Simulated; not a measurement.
Thickness series in Fe

Take Fe in the bcc (W type) structure (space group Im-3m, No. 229; ferromagnetic) as the base.

```
CELL_PARAMETERS angstrom
     -1.41592     1.41592     1.41592
      1.41592    -1.41592     1.41592
      1.41592     1.41592    -1.41592
ATOMIC_POSITIONS crystal
  Fe 0.00000 0.00000 0.00000
```

Cartesian axes are those of the cell as printed.

Free-standing slabs (1 atom(s) a layer) normal to [110] with 15 Å of vacuum; in-plane cell held at bulk.

Computed with PBE (PAW; 420 eV plane waves; without spin-orbit coupling).

Notes on the quantities. layer's space group: with vacuum; excess energy per area of both faces: slab less bulk energy over the cell's area: twice a surface energy; uncertain by up to 0.2 J/m².

```json
[
 {"change": "base", "largest site moment": "2.22 μB", "layer's space group": "–", "excess energy per area of both faces": "–"},
 {"change": "1 layer", "largest site moment": "2.81 μB", "layer's space group": "Cmmm (No. 65)", "excess energy per area of both faces": "–"},
 {"change": "2 layers", "largest site moment": "2.59 μB", "layer's space group": "Cmme (No. 67)", "excess energy per area of both faces": "4.94 J/m²"},
 {"change": "3 layers", "largest site moment": "2.62 μB", "layer's space group": "Cmmm (No. 65)", "excess energy per area of both faces": "5.0 J/m²"},
 {"change": "4 layers", "largest site moment": "2.56 μB", "layer's space group": "Cmme (No. 67)", "excess energy per area of both faces": "5.0 J/m²"},
 {"change": "5 layers", "largest site moment": "___", "layer's space group": "Cmmm (No. 65)", "excess energy per area of both faces": "___"},
 {"change": "6 layers", "largest site moment": "2.54 μB", "layer's space group": "Cmme (No. 67)", "excess energy per area of both faces": "5.0 J/m²"},
 {"change": "7 layers", "largest site moment": "2.56 μB", "layer's space group": "Cmmm (No. 65)", "excess energy per area of both faces": "5.0 J/m²"}
]
```

Fill in the withheld entries from the trend.


- 5 layers, largest site moment: 2.55 μB
- 5 layers, excess energy per area of both faces: 5.1 J/m²

The magnetic state is the one reached from the starting moments; the real material's order can differ, and small cells can't hold many antiferromagnetic ones. Slab and bulk use different k-meshes, which limits the precision of the excess energy. Stability against distortions was not tested.
